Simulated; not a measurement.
# Worked sum: formation energy of HC6 (P31m) from the elements

Subject: the formation energy of HC6 (P31m) from the elements. Reaction: 6 C (graphite) + 1/2 H2 (gas) → HC6 (P31m). The sign is products less reactants. The value is per atom of the solid.

HC6 (P31m), 7 atoms in the cell; this is a structure built by hand that this text hasn't matched to a measured one. The cell holds an odd number of electrons, so a spin-polarised state may lie lower; no magnetic states are compared here. Conventional cell: a = 4.2988 Å, b = 4.2988 Å, c = 3.5365 Å, α = 90.00°, β = 90.00°, γ = 120.00°.

Method: PAW, neutral cells at 0 K with nuclei at rest, on structures from PBE+D3(BJ). The program runs with its default PAW set. Other levels take these structures. The lattices are those relaxed with PBE+D3(BJ), so at other levels the solids can be strained, which adds to the spread. The r2SCAN runs included a D4 dispersion term, which is taken off here; the RPBE runs had none.

Total energies of the cells in eV, at zero smearing width. They compare only within one column; the weights balance every element.

| cell | atoms | weight | r2SCAN | RPBE |
|---|---|---|---|---|
| HC6 (P31m) | 7 | +2 | -1524.14547 | -1527.55838 |
| C (graphite) | 4 | −3 | -1006.66172 | -1008.87423 |
| H2 (gas) | 2 | −1 | -31.88988 | -32.07149 |

r2SCAN: 2 × (-1524.14547) − 3 × (-1006.66172) − (-31.88988) = 3.584 eV; dividing by 14 atoms gives 0.26 eV/atom.

RPBE: 2 × (-1527.55838) − 3 × (-1008.87423) − (-32.07149) = 3.577 eV; dividing by 14 atoms gives 0.26 eV/atom.

What follows from the r2SCAN value: A formula unit of HC6 has 7 atoms, so it forms with 0.2560 × 7 = 1.792 eV, or 172.9 kJ/mol at 96.485 kJ/mol per eV.
